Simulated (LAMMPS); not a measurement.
LAMMPS 22 Jul 2025, classical MD, SNAP (Mo_Zuo_JPCA2020.snapcoeff): Mo, 5488 atoms.

```
Property                                                                                                               Result
-----------------------------------------------  ----------------------------------------------------------------------------
task                                                                                                                  MD, nve
potential                                                           SNAP, Mo_Zuo_JPCA2020.snapcoeff Mo_Zuo_JPCA2020.snapparam
copies of the repeat unit                                                                                            14×14×14
shape (slab and sphere leave vacuum in the box)                                                                          slab
temperature                                                                                                             800 K
steps                                                                                                                     100
timestep                                                                                                                 1 fs
neighbor skin                                                                                                             2 Å
neigh_modify                                                                                        every 1 delay 0 check yes
thermo                                                                                                                    100
newton                                                                                                           on (default)
atom_modify sort (bins of 2 Å where set)                                                                       1000 (default)
comm_style                                                                                                    brick (default)
box                                              44.1 × 44.1 × 132.2 Å, the slab in its lowest third along z, the rest vacuum
start                                                                         generated bcc lattice, warmed in an untimed run
compared values                                                       energy and forces of the first step, drift over the run
```

Machine: one whole node, Arm Neoverse V2, 96 cores on 1 socket, no SMT, 1 L3 cache group; 94 cores' worth of CPU time may be used.

Run on 64 ranks, it takes 1.7 s from launch to exit:

```bash
# ahead of the timed run: OMP_NUM_THREADS=1 mpirun -np 48 lmp -in in.warm -log none -nocite
OMP_NUM_THREADS=1 mpirun -np 64 lmp -in in.lmp -log log.lammps -nocite
```

From its output:

```
  using 1 OpenMP thread(s) per MPI task
  4 by 2 by 8 MPI processor grid
  5488 atoms
  master list distance cutoff = 6.6
  ghost atom cutoff = 6.6
Per MPI rank memory allocation (min/avg/max) = 3.021 | 3.212 | 3.466 Mbytes
87.7% CPU use with 64 MPI tasks x 1 OpenMP threads
...
Loop time of 1.47808 on 64 procs for 100 steps with 5488 atoms

Performance: 5.845 ns/day, 4.106 hours/ns, 67.655 timesteps/s, 371.291 katom-step/s
87.7% CPU use with 64 MPI tasks x 1 OpenMP threads

MPI task timing breakdown:
Section |  min time  |  avg time  |  max time  |%varavg| %total
---------------------------------------------------------------
Pair    | 1.4476e-05 | 0.47066    | 1.4718     |  90.3 | 31.84
Neigh   | 0          | 0          | 0          |   0.0 |  0.00
Comm    | 2.611e-05  | 0.26724    | 1.4502     |  93.4 | 18.08
Output  | 2.2574e-05 | 0.01046    | 0.02089    |  10.2 |  0.71
Modify  | 2.0409e-05 | 8.3688e-05 | 0.00021476 |   0.0 |  0.01
Other   |            | 0.7296     |            |       | 49.36

Nlocal:          85.75 ave         264 max           0 min
Histogram: 40 0 0 0 0 3 5 0 0 16
Nghost:        489.188 ave        1495 max           0 min
Histogram: 32 0 1 7 0 8 0 8 0 8
Neighs:              0 ave           0 max           0 min
Histogram: 64 0 0 0 0 0 0 0 0 0
FullNghs:      5229.56 ave       16759 max           0 min
Histogram: 40 0 0 0 0 8 0 0 0 16

Total # of neighbors = 334692
Ave neighs/atom = 60.986152
Neighbor list builds = 0
Dangerous builds = 0
```

Each time is the median wall time of two to five repeats, run one at a time on the otherwise empty machine; start-up is included. Processes are pinned to neighbouring cores unless said otherwise. The times hold for this build (PyPI wheel: MPICH, OPENMP and OPT packages). Scratch files lie in a memory file system. A preparatory run goes ahead and isn't timed.

Question: Read the timing block: which change would cut the largest part, on the same cores and with the result kept within 1.0 meV/atom in energy, 10 meV/Å in forces on 48 atoms, 0.20 meV an atom in drift of the total energy?

Answer: The largest part is other (Other), 49.36 % of the loop time. One change that relieves it (others may too): going from comm = brick (default), balance = none (default) to comm = tiled, balance = fix b all balance 200 1.1 rcb, one of the fastest among the values tried that keep the result: 1.7 s to 0.84 s (2.1× as fast). The largest move is in other (Other): 0.73 s to 0.00092 s. The slowest rank's pair time is 3.13 times the mean in the first run and 1.06 times in the second; the others wait. These two results differ by: energy equal as printed, forces on 48 atoms equal as printed, drift of the total energy equal as printed. Others tried: comm = tiled, balance = balance 1.05 rcb (0.84 s); comm = brick (default), balance = balance 1.05 shift xyz 20 1.02 (0.86 s); comm = brick (default), balance = fix b all balance 200 1.1 shift xyz 10 1.05 weight time 0.8 (0.93 s); comm = brick (default), balance = fix b all balance 200 1.1 shift xyz 10 1.05 (0.93 s). Launch, exit and the like take 0.26 s of the 0.84 s.
